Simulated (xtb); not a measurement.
xtb 6.7.1, GFN2-xTB: C[Si](C)(c1ccc2ccccc2c1)c1ccc2c(c1)oc1ccccc12, 46 atoms. The geometry is a generated start, not checked to be a minimum at this level.

```
Quantity                                                                                                       Result
------------------------  -------------------------------------------------------------------------------------------
method                                                                                                       GFN2-xTB
--acc                                                                                                     1 (default)
--etemp (K)                                                                                             300 (default)
detailed input (--input)  none: ANC optimiser, Lindh (1995) Hessian, microcycle=20, maxdispl=1.0, hlow=0.01 (default)
basis functions                                                                                                   130
valence electrons                                                                                                 126
```

The structure is relaxed from this start with --opt LEVEL for the levels crude, sloppy, loose, lax, normal, tight, vtight, extreme, once each. Up to the end of the extreme run atoms move by at most 0.59 Å along an axis.

**Question.** Choose the cheapest level whose final energy lies within 1 meV of that of extreme.

**Answer.** normal: 24 cycles against 44, ending 0.60 meV above.

| level | cycles | energy above the extreme run (meV) | gradient norm (eV/Å) |
|---|---|---|---|
| crude | 4 | 11 | 0.18 |
| sloppy | 5 | 9.2 | 0.088 |
| loose | 6 | 8.8 | 0.070 |
| lax | 6 | 8.8 | 0.070 |
| normal | 24 | 0.60 | 0.031 |
| tight | 28 | 0.36 | 0.0041 |
| vtight | 44 | under 0.01 | 0.0023 |
| extreme | 44 | — | 0.0023 |
